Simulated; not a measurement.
**Pb(Se,Te): Pb8Se7Te**

A 16-atom cell of Pb(Se,Te) started in the rock salt structure, site fractions Se 0.875, Te 0.125, short-range order -0.14 in the first shell of the mixed sites (0 is random, a negative value favours unlike neighbours), space group Fm-3m at the end, an ordered arrangement that its symmetry holds.

The mixing enthalpy is taken against the end members in the rock salt type, relaxed in the same cell and mesh.

Values marked by level come from PBE (plane waves to 420 eV, PAW); HSE06 (plane waves to 420 eV, PAW). Geometries and values that name no level are of the first. No spin–orbit coupling; with elements this heavy it can move edges by tenths of an eV. Its k-point mesh 4×4×4, Fermi–Dirac width 0.01 eV. HSE06 ran on meshes of its own (3×3×3); its edges and gaps are taken over the mesh and over extra points off it, mostly where PBE has its edges.

```
Property                                                                                                Value
----------------------------------------------------------  -------------------------------------------------
volume per atom                                                                                      30.73 Å³
Pb–Se bonds                                                      3.123 Å on average, from 3.067 to 3.133 (42)
Pb–Te bonds                                                       3.198 Å on average, from 3.198 to 3.198 (6)
mixing enthalpy per site of the mixed sublattice                                                       17 meV
departure of the mean lattice parameter from Vegard's line  under 0.15 %, inside the noise of the relaxations
PBE gap over the mesh and listed points off it                                                        0.37 eV
HSE06 gap (3×3×3 mesh)                                                                                0.79 eV
```

```yaml
crystal:
  lattice:
    - [0.00000, 6.26449, 6.26449]
    - [6.26449, 0.00000, 6.26449]
    - [6.26449, 6.26449, 0.00000]
  atoms:
    - { symbol: Pb, position: [0.99477, 0.99477, 0.00523] }
    - { symbol: Pb, position: [0.00000, 0.00000, 0.50000] }
    - { symbol: Pb, position: [0.99477, 0.50523, 0.00523] }
    - { symbol: Pb, position: [0.99477, 0.50523, 0.49477] }
    - { symbol: Pb, position: [0.50523, 0.99477, 0.00523] }
    - { symbol: Pb, position: [0.50523, 0.99477, 0.49477] }
    - { symbol: Pb, position: [0.50000, 0.50000, 0.00000] }
    - { symbol: Pb, position: [0.50523, 0.50523, 0.49477] }
    - { symbol: Se, position: [0.25000, 0.25000, 0.25000] }
    - { symbol: Te, position: [0.25000, 0.25000, 0.75000] }
    - { symbol: Se, position: [0.25000, 0.75000, 0.25000] }
    - { symbol: Se, position: [0.25000, 0.75000, 0.75000] }
    - { symbol: Se, position: [0.75000, 0.25000, 0.25000] }
    - { symbol: Se, position: [0.75000, 0.25000, 0.75000] }
    - { symbol: Se, position: [0.75000, 0.75000, 0.25000] }
    - { symbol: Se, position: [0.75000, 0.75000, 0.75000] }
```
